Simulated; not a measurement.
# (ZnTe)6/(CdTe)6 zinc blende (001) superlattice on CdTe +2.0%

A (001) superlattice of 6 double layers of ZnTe and 6 of CdTe (both in the zinc blende type), in-plane lattice that of CdTe strained by +2 %; the cell holds Zn6Te12Cd6. Offsets are the edge of CdTe less that of ZnTe.

Method: PBE (plane waves to 420 eV, PAW). No spin–orbit coupling; with elements this heavy it can move edges by tenths of an eV. Its k-point mesh 5×5×1, Fermi–Dirac width 0.01 eV.

* **period**: 35.87 Å
* **in-plane lattice vector**: 4.773 Å
* **strain of bulk ZnTe held on this lattice, in plane and along the normal**: +9.23 %, then -10.64 %
* **strain of bulk CdTe held on this lattice, in plane and along the normal**: +2.01 %, then -2.61 %
* **PBE gap of the superlattice over the mesh and listed points off it**: 0.40 eV
* **valence offset, CdTe less ZnTe (PBE)**: -0.19 eV
* **conduction offset, CdTe less ZnTe (PBE)**: -0.07 eV

```yaml
crystal:
  lattice:
    - [4.77337, 0.00000, 0.00000]
    - [0.00000, 4.77337, 0.00000]
    - [0.00000, 0.00000, 35.87137]
  atoms:
    - { symbol: Zn, position: [0.00000, 0.00000, 0.00339] }
    - { symbol: Te, position: [0.50000, 0.00000, 0.04191] }
    - { symbol: Zn, position: [0.50000, 0.50000, 0.08034] }
    - { symbol: Te, position: [0.00000, 0.50000, 0.11881] }
    - { symbol: Zn, position: [0.00000, 0.00000, 0.15724] }
    - { symbol: Te, position: [0.50000, 0.00000, 0.19567] }
    - { symbol: Zn, position: [0.50000, 0.50000, 0.23410] }
    - { symbol: Te, position: [0.00000, 0.50000, 0.27253] }
    - { symbol: Zn, position: [0.00000, 0.00000, 0.31100] }
    - { symbol: Te, position: [0.50000, 0.00000, 0.34943] }
    - { symbol: Zn, position: [0.50000, 0.50000, 0.38795] }
    - { symbol: Te, position: [0.00000, 0.50000, 0.42614] }
    - { symbol: Cd, position: [0.00000, 0.00000, 0.47122] }
    - { symbol: Te, position: [0.50000, 0.00000, 0.51607] }
    - { symbol: Cd, position: [0.50000, 0.50000, 0.56097] }
    - { symbol: Te, position: [0.00000, 0.50000, 0.60586] }
    - { symbol: Cd, position: [0.00000, 0.00000, 0.65076] }
    - { symbol: Te, position: [0.50000, 0.00000, 0.69567] }
    - { symbol: Cd, position: [0.50000, 0.50000, 0.74058] }
    - { symbol: Te, position: [0.00000, 0.50000, 0.78548] }
    - { symbol: Cd, position: [0.00000, 0.00000, 0.83037] }
    - { symbol: Te, position: [0.50000, 0.00000, 0.87527] }
    - { symbol: Cd, position: [0.50000, 0.50000, 0.92012] }
    - { symbol: Te, position: [0.00000, 0.50000, 0.96521] }
```
